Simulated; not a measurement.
Defect: interstitial Li in orthorhombic SrSnO3, charge state +1. Method: PBE, PAW (plane waves to 420 eV).

Settings: 80 host sites, the relaxed PBE lattice, one k-point at (0.250, 0.250, 0.250), smearing 0.01 eV, spin-restricted, no image-charge correction. Static, classical nuclei. The charge state is imposed; whether it is stable for some Fermi level was not computed. Sites that were not tried may lie lower.

Barriers: single points on a 2×2×2 k-point mesh shifted by half a step at the bands' geometries.

Relaxed starting cell (atoms counted from 1):

```
LiSn16Sr16O48
1.0
   11.62055     0.00000     0.00000
    0.00000     8.17892     0.00000
    0.00000     0.00000    11.55157
Sr Sn O Li
16 16 48 1
Cartesian
  5.65543   6.14036   0.01907
  5.61576   6.14636   5.85080
 11.41657   6.12298   0.05520
 11.44290   6.10479   5.81061
  2.70604   6.11319   2.81428
  2.70832   6.14060   8.66307
  8.54364   6.13311   2.84274
  8.52733   6.12604   8.62924
  3.11748   2.04979   2.92725
  2.94118   2.08696   8.89209
  8.96035   2.04671   2.90013
  8.92914   2.03728   8.70744
  0.17335   2.04638   5.76179
  0.15808   2.04358  11.52706
  6.32626   2.15410   5.47612
  5.98970   2.04705  11.56195
  0.01994   4.08333   2.89395
 -0.00665   4.10224   8.67787
  5.82054   4.12258   2.89077
  5.79523   4.05692   8.63269
  0.00150  -0.01092   2.88294
 -0.01315  -0.01624   8.68352
  5.81409   0.00019   2.92697
  5.82138  -0.01578   8.68460
  2.91078  -0.00837   0.03033
  2.80909  -0.09400   5.73216
  8.70042   0.00102   0.00801
  8.75514  -0.01107   5.78495
  2.91715   4.10124   0.02524
  2.91311   4.06120   5.79242
  8.70080   4.08286  -0.00545
  8.77572   4.12425   5.77678
  3.00404   6.09691   5.30559
  3.07452   6.13671  11.16220
  8.85313   6.14380   5.34737
  8.78270   6.13088  11.12461
  0.12449   6.12715   3.31648
  0.08981   6.13351   9.11305
  5.92078   6.14972   3.35455
  5.92624   6.11878   9.06475
  5.74699   2.05515   2.54367
  5.60098   2.01759   8.08430
 11.52170   2.03947   2.46208
 11.57630   2.04100   8.28085
  2.78957   2.04598   0.40073
  2.79549   2.00094   6.28816
  8.59899   2.04551   0.43235
  8.72590   2.05794   6.17392
  4.16129   4.38409   1.67466
  4.13757   4.44656   7.43559
  9.97208   4.39687   1.64640
  9.97279   4.41877   7.44253
  4.13752   7.90563   1.71793
  4.11465   7.87542   7.43510
  9.95921   7.86007   1.65293
  9.95327   7.86712   7.45715
  1.24540   7.84106   1.23546
  1.21323   7.81449   7.00824
  7.03820   7.86669   1.24527
  7.06814   7.88207   7.00862
  4.60623   3.76383   4.57947
  4.54592   3.73628  10.29803
 10.42438   3.79265   4.55839
 10.34553   3.75966  10.30739
  1.67384   0.32828   4.09012
  1.64362   0.27192   9.92937
  7.52054   0.32997   4.11418
  7.45008   0.35121   9.90428
  4.60349   0.37361   4.67577
  4.56482   0.33175  10.32669
 10.41371   0.30164   4.55379
 10.35292   0.32324  10.32413
  1.27004   4.42191   1.25956
  1.25818   4.40041   7.03340
  7.04054   4.41361   1.22387
  7.06601   4.36740   6.97296
  1.67952   3.72740   4.14348
  1.62052   3.83356   9.95891
  7.54662   3.81597   4.07979
  7.43533   3.72527   9.87940
  4.43420   1.40355   6.81487
```
Cell charge +1.

End state 1 differs by these moves (Å; atoms that move under 0.08 Å are left out):

```json
[
 {"atom": "10", "element": "Sr", "Δx": "0.00", "Δy": "-0.09", "Δz": "0.00"},
 {"atom": "15", "element": "Sr", "Δx": "0.00", "Δy": "-0.22", "Δz": "0.00"},
 {"atom": "26", "element": "Sn", "Δx": "0.10", "Δy": "0.12", "Δz": "0.06"},
 {"atom": "30", "element": "Sn", "Δx": "-0.10", "Δy": "0.12", "Δz": "-0.06"},
 {"atom": "46", "element": "O", "Δx": "0.00", "Δy": "0.09", "Δz": "0.00"},
 {"atom": "61", "element": "O", "Δx": "0.00", "Δy": "-0.05", "Δz": "0.10"},
 {"atom": "69", "element": "O", "Δx": "0.00", "Δy": "-0.05", "Δz": "-0.10"},
 {"atom": "81", "element": "Li", "Δx": "0.00", "Δy": "1.28", "Δz": "0.00"}
]
```

### Question
What is the computed forward and backward barriers to end state 1 (PBE, PAW)?

### Answer
forward 0.13 eV, backward 0.13 eV; at the saddle point atom 81 has neighbours O at 1.80, O at 1.83, 2 O at 2.20 Å. The check of the saddle point's order was inconclusive, and it lies on a symmetry element of the cell, where a band can be held.
